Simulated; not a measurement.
Starting geometry of a relaxation of a model of amorphous Hf18O37Ag2, as a machine-learned potential (CHGNet) left it. It is a model cell: composition and starting density were chosen by hand, and all elements were melted together.

```
CELL_PARAMETERS angstrom
      9.07056     0.00000     0.00000
      0.00000     9.07056     0.00000
      0.00000     0.00000     9.07056
ATOMIC_POSITIONS crystal
  Hf 0.30063 0.15516 0.99908
  Hf 0.08598 0.27086 0.67727
  Hf 0.57616 0.27905 0.30013
  Hf 0.39171 0.78026 0.19503
  Hf 0.85908 0.11073 0.90630
  Hf 0.75527 0.00706 0.60275
  Hf 0.89495 0.66033 0.72872
  Hf 0.26088 0.06658 0.38704
  Hf 0.94286 0.18537 0.28909
  Hf 0.23739 0.55231 0.85148
  Hf 0.60863 0.43600 0.96341
  Hf 0.49140 0.68374 0.50716
  Hf 0.17982 0.91619 0.71292
  Hf 0.81972 0.55828 0.30733
  Hf 0.23764 0.43278 0.20408
  Hf 0.73521 0.89614 0.21746
  Hf 0.44901 0.29008 0.62589
  Hf 0.53029 0.81647 0.84151
  O  0.48173 0.27647 0.84526
  O  0.62118 0.09294 0.20979
  O  0.15734 0.20065 0.19735
  O  0.73065 0.60503 0.86005
  O  0.64154 0.72856 0.34205
  O  0.28303 0.12043 0.62596
  O  0.77971 0.29513 0.97221
  O  0.36769 0.27280 0.39286
  O  0.24994 0.63402 0.08395
  O  0.87481 0.18092 0.68973
  O  0.26581 0.41755 0.66986
  O  0.56800 0.81891 0.06953
  O  0.35161 0.75590 0.67893
  O  0.84139 0.00185 0.39441
  O  0.10464 0.11421 0.85850
  O  0.90335 0.03123 0.11441
  O  0.87748 0.61895 0.51280
  O  0.54951 0.47322 0.54034
  O  0.68630 0.99239 0.84098
  O  0.34649 0.59898 0.34126
  O  0.41112 0.88744 0.39166
  O  0.63913 0.80602 0.63736
  O  0.87394 0.72562 0.17385
  O  0.36064 0.96367 0.87340
  O  0.02792 0.46251 0.26235
  O  0.45441 0.59527 0.88900
  O  0.93288 0.89175 0.70754
  O  0.59909 0.15188 0.53185
  O  0.00971 0.46827 0.75088
  O  0.10236 0.72807 0.83043
  O  0.64107 0.47552 0.18037
  O  0.20039 0.37193 0.97673
  O  0.28745 0.97475 0.15682
  O  0.79241 0.32663 0.35367
  O  0.14092 0.91155 0.49528
  O  0.42922 0.31070 0.11880
  O  0.07162 0.20614 0.46446
  Ag 0.07504 0.82669 0.07822
  Ag 0.11731 0.66796 0.44123
```

Level of theory: PBE, scalar-relativistic without spin-orbit coupling (plane waves to 420 eV, PAW). Sampling: the zone centre alone; Fermi-Dirac width 0.02 eV; no spin polarisation. The cell may change its shape at fixed volume.

Cut-offs for bonds: Hf-Hf 3.34 Å, Hf-O 2.88 Å, Hf-Ag 3.27 Å, O-O 1.58 Å, O-Ag 2.53 Å, Ag-Ag 3.19 Å. Two cations that share two anions don't count as bonded, nor two that share one unless they lie closer than Hf-Hf 3.25 Å, Hf-Ag 3.18 Å, Ag-Ag 3.10 Å.

### Question
What does the relaxation do?

### Answer
The energy falls by 22 meV/atom in 22 steps, and the largest force component goes from 0.60 to 0.022 eV/Å. The calculation finished and met its thresholds. Stress components of up to 0.6 GPa stay. Mean coordination at one set of cut-offs (metal atoms count anions alone where O, N, F or Cl are present): Hf 6.39 to 6.33, O 3.32 to 3.24, Ag 4.00 to 3.00.

### Question
Which 12 atoms move most, and how (Å, apart from the cell's own change and a common shift)?

### Answer

```csv
atom,dx,dy,dz
Ag56,0.10,0.08,0.50
O34,-0.09,0.22,-0.04
O43,-0.10,-0.11,-0.15
Hf9,0.04,0.20,-0.06
O39,-0.15,-0.07,0.08
O48,-0.06,0.02,0.17
O31,-0.14,-0.10,0.02
O47,0.17,0.00,-0.04
O25,-0.02,0.09,-0.14
O23,-0.14,0.08,-0.02
O27,0.14,0.03,-0.05
O20,-0.14,-0.03,0.06
```
